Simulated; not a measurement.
Structure of amorphous carbon (C₁₉₂) (periodic cell):

```yaml
crystal:
  lattice:
    - [12.10005, 0.44040, 0.02762]
    - [0.44032, 11.73296, 0.43855]
    - [0.02800, 0.43855, 12.11880]
  atoms:
    - { symbol: C, position: [0.07930, 0.24601, 0.26415] }
    - { symbol: C, position: [0.29053, 0.02880, 0.44268] }
    - { symbol: C, position: [0.73372, 0.28378, 0.32367] }
    - { symbol: C, position: [0.78038, 0.79286, 0.33243] }
    - { symbol: C, position: [0.87098, 0.11454, 0.96612] }
    - { symbol: C, position: [0.01379, 0.60693, 0.08998] }
    - { symbol: C, position: [0.90370, 0.11189, 0.23787] }
    - { symbol: C, position: [0.09889, 0.89161, 0.11906] }
    - { symbol: C, position: [0.48143, 0.97001, 0.04201] }
    - { symbol: C, position: [0.79216, 0.81432, 0.09669] }
    - { symbol: C, position: [0.60591, 0.04572, 0.62860] }
    - { symbol: C, position: [0.28981, 0.98870, 0.00235] }
    - { symbol: C, position: [0.88452, 0.60348, 0.68957] }
    - { symbol: C, position: [0.53243, 0.41155, 0.74285] }
    - { symbol: C, position: [0.46912, 0.40713, 0.29379] }
    - { symbol: C, position: [0.26847, 0.04754, 0.10130] }
    - { symbol: C, position: [0.75068, 0.16939, 0.72635] }
    - { symbol: C, position: [0.06471, 0.36830, 0.25537] }
    - { symbol: C, position: [0.87275, 0.82380, 0.70022] }
    - { symbol: C, position: [0.40098, 0.97405, 0.96068] }
    - { symbol: C, position: [0.62754, 0.48433, 0.69114] }
    - { symbol: C, position: [0.30360, 0.32992, 0.33607] }
    - { symbol: C, position: [0.77179, 0.46662, 0.95371] }
    - { symbol: C, position: [0.17659, 0.99636, 0.75317] }
    - { symbol: C, position: [0.03908, 0.45629, 0.33915] }
    - { symbol: C, position: [0.10492, 0.55098, 0.16878] }
    - { symbol: C, position: [0.93890, 0.46725, 0.85086] }
    - { symbol: C, position: [0.96489, 0.14256, 0.88682] }
    - { symbol: C, position: [0.15796, 0.20938, 0.95581] }
    - { symbol: C, position: [0.57119, 0.44261, 0.33442] }
    - { symbol: C, position: [0.92389, 0.24730, 0.79700] }
    - { symbol: C, position: [0.32998, 0.64834, 0.73301] }
    - { symbol: C, position: [0.31696, 0.74606, 0.45059] }
    - { symbol: C, position: [0.52761, 0.97406, 0.67492] }
    - { symbol: C, position: [0.14296, 0.26211, 0.06194] }
    - { symbol: C, position: [0.30622, 0.73706, 0.33832] }
    - { symbol: C, position: [0.13672, 0.87443, 0.61358] }
    - { symbol: C, position: [0.06036, 0.05902, 0.73013] }
    - { symbol: C, position: [0.08066, 0.00284, 0.15604] }
    - { symbol: C, position: [0.25076, 0.36581, 0.62685] }
    - { symbol: C, position: [0.11653, 0.72237, 0.87827] }
    - { symbol: C, position: [0.86021, 0.86582, 0.81145] }
    - { symbol: C, position: [0.91825, 0.36177, 0.77514] }
    - { symbol: C, position: [0.57542, 0.78495, 0.63260] }
    - { symbol: C, position: [0.64001, 0.16398, 0.95283] }
    - { symbol: C, position: [0.68636, 0.06380, 0.91149] }
    - { symbol: C, position: [0.38655, 0.73790, 0.80054] }
    - { symbol: C, position: [0.22947, 0.30965, 0.43051] }
    - { symbol: C, position: [0.58741, 0.77067, 0.88211] }
    - { symbol: C, position: [0.68130, 0.77858, 0.81360] }
    - { symbol: C, position: [0.95244, 0.94422, 0.54463] }
    - { symbol: C, position: [0.54000, 0.92002, 0.32706] }
    - { symbol: C, position: [0.53664, 0.51548, 0.51138] }
    - { symbol: C, position: [0.32900, 0.40016, 0.94352] }
    - { symbol: C, position: [0.14630, 0.23253, 0.46184] }
    - { symbol: C, position: [0.14243, 0.63588, 0.35062] }
    - { symbol: C, position: [0.91869, 0.55078, 0.04800] }
    - { symbol: C, position: [0.87956, 0.10537, 0.35969] }
    - { symbol: C, position: [0.82795, 0.59998, 0.10783] }
    - { symbol: C, position: [0.44378, 0.24235, 0.89491] }
    - { symbol: C, position: [0.15701, 0.08038, 0.14477] }
    - { symbol: C, position: [0.75205, 0.90421, 0.17019] }
    - { symbol: C, position: [0.94664, 0.06367, 0.78554] }
    - { symbol: C, position: [0.59917, 0.68595, 0.56620] }
    - { symbol: C, position: [0.69763, 0.46853, 0.04373] }
    - { symbol: C, position: [0.81828, 0.71015, 0.15475] }
    - { symbol: C, position: [0.73133, 0.54447, 0.11902] }
    - { symbol: C, position: [0.13648, 0.86842, 0.01269] }
    - { symbol: C, position: [0.74660, 0.81073, 0.98520] }
    - { symbol: C, position: [0.36128, 0.43809, 0.47176] }
    - { symbol: C, position: [0.02052, 0.73033, 0.07383] }
    - { symbol: C, position: [0.84770, 0.55447, 0.79553] }
    - { symbol: C, position: [0.10777, 0.42559, 0.16113] }
    - { symbol: C, position: [0.67547, 0.79696, 0.69729] }
    - { symbol: C, position: [0.83977, 0.18496, 0.16736] }
    - { symbol: C, position: [0.89610, 0.16187, 0.59052] }
    - { symbol: C, position: [0.07060, 0.18732, 0.38073] }
    - { symbol: C, position: [0.35884, 0.53026, 0.74422] }
    - { symbol: C, position: [0.23901, 0.24227, 0.87051] }
    - { symbol: C, position: [0.22317, 0.69164, 0.28772] }
    - { symbol: C, position: [0.54115, 0.56270, 0.12483] }
    - { symbol: C, position: [0.03719, 0.85323, 0.57080] }
    - { symbol: C, position: [0.77786, 0.80619, 0.87617] }
    - { symbol: C, position: [0.67352, 0.07480, 0.72071] }
    - { symbol: C, position: [0.38005, 0.70279, 0.17113] }
    - { symbol: C, position: [0.81590, 0.16954, 0.05268] }
    - { symbol: C, position: [0.21300, 0.59497, 0.12729] }
    - { symbol: C, position: [0.20238, 0.25945, 0.65769] }
    - { symbol: C, position: [0.42960, 0.93524, 0.85177] }
    - { symbol: C, position: [0.40287, 0.82160, 0.45518] }
    - { symbol: C, position: [0.35942, 0.07288, 0.16571] }
    - { symbol: C, position: [0.78024, 0.84604, 0.52171] }
    - { symbol: C, position: [0.49294, 0.87685, 0.61898] }
    - { symbol: C, position: [0.58494, 0.90320, 0.04948] }
    - { symbol: C, position: [0.57942, 0.44858, 0.07876] }
    - { symbol: C, position: [0.33325, 0.42909, 0.69098] }
    - { symbol: C, position: [0.85811, 0.91902, 0.48158] }
    - { symbol: C, position: [0.13720, 0.11628, 0.79611] }
    - { symbol: C, position: [0.44648, 0.38268, 0.65434] }
    - { symbol: C, position: [0.80542, 0.04017, 0.91481] }
    - { symbol: C, position: [0.01699, 0.82143, 0.15618] }
    - { symbol: C, position: [0.82967, 0.89638, 0.27656] }
    - { symbol: C, position: [0.87374, 0.97557, 0.83398] }
    - { symbol: C, position: [0.25123, 0.69602, 0.64648] }
    - { symbol: C, position: [0.72851, 0.38842, 0.66234] }
    - { symbol: C, position: [0.63918, 0.59179, 0.18100] }
    - { symbol: C, position: [0.63542, 0.71388, 0.45804] }
    - { symbol: C, position: [0.26752, 0.37876, 0.51319] }
    - { symbol: C, position: [0.70261, 0.81446, 0.43233] }
    - { symbol: C, position: [0.08495, 0.76857, 0.98260] }
    - { symbol: C, position: [0.85901, 0.40465, 0.66110] }
    - { symbol: C, position: [0.60410, 0.12319, 0.52493] }
    - { symbol: C, position: [0.14944, 0.64556, 0.46961] }
    - { symbol: C, position: [0.62389, 0.81595, 0.98487] }
    - { symbol: C, position: [0.39729, 0.89127, 0.55031] }
    - { symbol: C, position: [0.55060, 0.97852, 0.21909] }
    - { symbol: C, position: [0.18574, 0.78076, 0.68592] }
    - { symbol: C, position: [0.44932, 0.44836, 0.54183] }
    - { symbol: C, position: [0.52594, 0.97299, 0.79387] }
    - { symbol: C, position: [0.70438, 0.01681, 0.39119] }
    - { symbol: C, position: [0.92636, 0.71366, 0.66704] }
    - { symbol: C, position: [0.09003, 0.08673, 0.60721] }
    - { symbol: C, position: [0.58858, 0.56678, 0.59593] }
    - { symbol: C, position: [0.23842, 0.43921, 0.00613] }
    - { symbol: C, position: [0.04651, 0.63228, 0.52920] }
    - { symbol: C, position: [0.88961, 0.47222, 0.97088] }
    - { symbol: C, position: [0.80351, 0.34803, 0.57109] }
    - { symbol: C, position: [0.41173, 0.48120, 0.93406] }
    - { symbol: C, position: [0.26865, 0.54361, 0.04331] }
    - { symbol: C, position: [0.44071, 0.62403, 0.09659] }
    - { symbol: C, position: [0.36059, 0.26383, 0.25300] }
    - { symbol: C, position: [0.74454, 0.25337, 0.21028] }
    - { symbol: C, position: [0.98368, 0.07267, 0.53977] }
    - { symbol: C, position: [0.54001, 0.59245, 0.82278] }
    - { symbol: C, position: [0.35152, 0.85683, 0.81223] }
    - { symbol: C, position: [0.18877, 0.98624, 0.62494] }
    - { symbol: C, position: [0.14187, 0.20116, 0.57710] }
    - { symbol: C, position: [0.37263, 0.41747, 0.35940] }
    - { symbol: C, position: [0.47256, 0.27042, 0.61497] }
    - { symbol: C, position: [0.90514, 0.51686, 0.61819] }
    - { symbol: C, position: [0.26442, 0.67348, 0.18132] }
    - { symbol: C, position: [0.55667, 0.34169, 0.13040] }
    - { symbol: C, position: [0.62031, 0.63878, 0.37593] }
    - { symbol: C, position: [0.82924, 0.24040, 0.52306] }
    - { symbol: C, position: [0.45727, 0.83577, 0.34774] }
    - { symbol: C, position: [0.20419, 0.21154, 0.76818] }
    - { symbol: C, position: [0.98215, 0.53163, 0.52750] }
    - { symbol: C, position: [0.66212, 0.37074, 0.34409] }
    - { symbol: C, position: [0.29707, 0.97231, 0.54816] }
    - { symbol: C, position: [0.12173, 0.19870, 0.16459] }
    - { symbol: C, position: [0.77104, 0.70488, 0.26580] }
    - { symbol: C, position: [0.30476, 0.08711, 0.35433] }
    - { symbol: C, position: [0.59537, 0.30280, 0.78829] }
    - { symbol: C, position: [0.63363, 0.92458, 0.39382] }
    - { symbol: C, position: [0.67239, 0.64703, 0.27169] }
    - { symbol: C, position: [0.70050, 0.20333, 0.03861] }
    - { symbol: C, position: [0.97484, 0.00995, 0.20854] }
    - { symbol: C, position: [0.64216, 0.93649, 0.15077] }
    - { symbol: C, position: [0.56370, 0.54354, 0.40054] }
    - { symbol: C, position: [0.53542, 0.21472, 0.55425] }
    - { symbol: C, position: [0.66027, 0.26434, 0.13063] }
    - { symbol: C, position: [0.87801, 0.16404, 0.71614] }
    - { symbol: C, position: [0.17063, 0.79307, 0.80338] }
    - { symbol: C, position: [0.39901, 0.76568, 0.27111] }
    - { symbol: C, position: [0.37873, 0.56659, 0.01390] }
    - { symbol: C, position: [0.75091, 0.52875, 0.84457] }
    - { symbol: C, position: [0.46141, 0.33012, 0.21210] }
    - { symbol: C, position: [0.34140, 0.14607, 0.25884] }
    - { symbol: C, position: [0.68727, 0.11730, 0.44059] }
    - { symbol: C, position: [0.08376, 0.56035, 0.29321] }
    - { symbol: C, position: [0.82480, 0.98521, 0.37200] }
    - { symbol: C, position: [0.00597, 0.72851, 0.58615] }
    - { symbol: C, position: [0.64608, 0.54879, 0.79268] }
    - { symbol: C, position: [0.76963, 0.82681, 0.63866] }
    - { symbol: C, position: [0.15862, 0.37791, 0.06941] }
    - { symbol: C, position: [0.78354, 0.19594, 0.41376] }
    - { symbol: C, position: [0.46045, 0.01476, 0.14585] }
    - { symbol: C, position: [0.99453, 0.45406, 0.44353] }
    - { symbol: C, position: [0.55299, 0.23416, 0.88369] }
    - { symbol: C, position: [0.34143, 0.29326, 0.89496] }
    - { symbol: C, position: [0.22599, 0.89623, 0.83193] }
    - { symbol: C, position: [0.24215, 0.68941, 0.52226] }
    - { symbol: C, position: [0.69431, 0.28031, 0.73176] }
    - { symbol: C, position: [0.62759, 0.02791, 0.81758] }
    - { symbol: C, position: [0.94238, 0.89701, 0.22296] }
    - { symbol: C, position: [0.98862, 0.11811, 0.41945] }
    - { symbol: C, position: [0.49807, 0.70411, 0.84009] }
    - { symbol: C, position: [0.08848, 0.13665, 0.90695] }
    - { symbol: C, position: [0.46327, 0.49955, 0.81582] }
    - { symbol: C, position: [0.04149, 0.52422, 0.84527] }
    - { symbol: C, position: [0.08162, 0.61570, 0.85352] }
    - { symbol: C, position: [0.21098, 0.92673, 0.94902] }
```

All values below come from PBE-D3(BJ), scalar-relativistic without spin-orbit coupling (plane waves to 420 eV, PAW). Neutral PBE cell, run at the fixed, already relaxed geometry: sampling: the zone centre alone; Fermi-Dirac width 0.01 eV; collinear spin, started from moments on atoms. One k-point is coarse where levels lie close to the Fermi energy, as here: forces can move by some tenths of an eV/Å on a denser mesh. In the spin-polarised cell the level spacing at the Fermi energy can part levels of unlike spin.

The cell was made by melting and quenching with the CHGNet potential and then relaxed with DFT. The hot cell started wider than the set density and was brought back towards it in steps. It is the lowest in DFT energy of 4 quenches. It is a model cell: composition and starting density were chosen by hand, and all elements were melted together. The geometry includes D3(BJ) dispersion. Its density started from a set value of 2.15 and ended at 2.23 g/cm³. The quench (nominally 770 K/ps over its main leg) was far faster than any real one, so the model tends to hold more defects than a real film. Values belong to this one cell and scatter from quench to quench. Volume and shape were free in the relaxation.

### Question
What is the net magnetic moment of the cell at PBE and the zone centre, and does it mean that all spins are paired?

### Answer

- Net moment: 0.00 μB (unpaired spins of both signs, a broken-symmetry state)

### Question
At PBE and the zone centre, how localised are the states just below and above the Fermi level (participation number: the atoms over which a state spreads)?

### Answer
The highest filled state is spread over 60.8 atoms' worth, largest on C6, with weights by element (charge in smoothed Voronoi cells) C 1.00. The lowest empty state is spread over 43.9 atoms' worth, largest on C173, with weights by element (charge in smoothed Voronoi cells) C 1.00.

Bonds are counted up to C-C 1.78 Å.

A PBE run started with 1 μB on atoms that lack a bond or may hold spare charge kept moments and lay lower, so the cell was relaxed again with them.
